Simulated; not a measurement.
## A computed series for SiC: response to strain

The reference is SiC in the zinc blende structure (space group F-43m, No. 216; a = 4.356 Å). Axes: x, y, z lie along the cube axes.

Strains are applied to the cell and any free atomic positions relax; under biaxial strain the out-of-plane vector relaxes too.

All numbers come from DFT with r2SCAN, PAW potentials and a 500 eV plane-wave cutoff, no SOC.

Notes on the quantities. in-plane stress: mean in-plane stress (compression positive).

| change | ratio −ε⊥/ε∥ | hole mass | smallest direct gap | in-plane stress |
|---|---|---|---|---|
| base | – | – | 5.05 eV | – |
| biaxial strain +0.50 %, plane normal [001], relaxed out of plane | – | 0.35 mₑ out of plane, 0.57 mₑ in plane (at Γ) | 5.03 eV | -2.3 GPa |
| biaxial strain +1.00 %, plane normal [001], relaxed out of plane | 0.66 | 0.35 mₑ out of plane, 0.56 mₑ in plane (at Γ) | 5.01 eV | -4.5 GPa |
| biaxial strain +1.50 %, plane normal [001], relaxed out of plane | 0.66 | 0.35 mₑ out of plane, 0.56 mₑ in plane (at Γ) | 4.99 eV | -6.6 GPa |
| biaxial strain +2.00 %, plane normal [001], relaxed out of plane | 0.66 | 0.35 mₑ out of plane, 0.55 mₑ in plane (at Γ) | … | … |
| biaxial strain +2.50 %, plane normal [001], relaxed out of plane | 0.67 | 0.35 mₑ out of plane, 0.55 mₑ in plane (at Γ) | 4.95 eV | -10.6 GPa |
| biaxial strain +3.00 %, plane normal [001], relaxed out of plane | 0.67 | 0.34 mₑ out of plane, 0.55 mₑ in plane (at Γ) | 4.94 eV | -12.5 GPa |

### Question
Complete the table.

### Answer

- biaxial strain +2.00 %, plane normal [001], relaxed out of plane, smallest direct gap: 4.97 eV
- biaxial strain +2.00 %, plane normal [001], relaxed out of plane, in-plane stress: -8.6 GPa

Masses are band curvatures over ±0.01 Å⁻¹ around the edge. No phonon test of stability was made.
